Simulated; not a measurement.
## In-slab (1×1) on MoS2 (1×1), started at antiparallel, no shift (MoS2 trigonal-prismatic (1H); facing atoms over hollows or bridges; layers strained to one cell); the local minimum reached from a spacing of 2.9 Å, and another start can end elsewhere

Method: PBE+D3(BJ) (plane waves to 420 eV, PAW). No spin–orbit coupling; the runs are not spin-polarised. Its k-point mesh 15×15×1, Fermi–Dirac width 0.05 eV. A dipole correction is on.

```
Quantity                                                                                                                   Result
---------------------------------------------------------------------------------------------------------------  ----------------
gap between facing atomic planes                                                                                           2.98 Å
step of the vacuum level across the stack (top less bottom)                                                              -0.67 eV
in-plane strain of In-slab against the same thin slab relaxed alone                                                        -4.7 %
interaction energy of the frozen layers                                                                              -36.7 meV/Å²
interaction energy without the D3 term at this geometry                                                               +1.5 meV/Å²
work functions of the lower and upper faces                                                                      4.53 and 3.86 eV
electron and hole barriers of MoS2, by shifting the isolated sheet's edges rigidly with the potential inside it  0.38 and 1.41 eV
work function of the free In-slab face                                                                                    3.87 eV
electron barrier by the Schottky–Mott rule, from the layers frozen as in the stack                                       -0.25 eV
```

```yaml
crystal:
  lattice:
    - [3.15398, 0.00000, 0.00000]
    - [-1.57699, 2.73143, 0.00000]
    - [0.00000, 0.00000, 32.16100]
  atoms:
    - { symbol: S, position: [0.66667, 0.33333, 0.27321] }
    - { symbol: Mo, position: [0.33333, 0.66667, 0.32194] }
    - { symbol: S, position: [0.66667, 0.33333, 0.37096] }
    - { symbol: In, position: [0.00000, 0.00000, 0.46354] }
    - { symbol: In, position: [0.66667, 0.33333, 0.55373] }
    - { symbol: In, position: [0.33333, 0.66667, 0.64255] }
    - { symbol: In, position: [0.00000, 0.00000, 0.73346] }
```
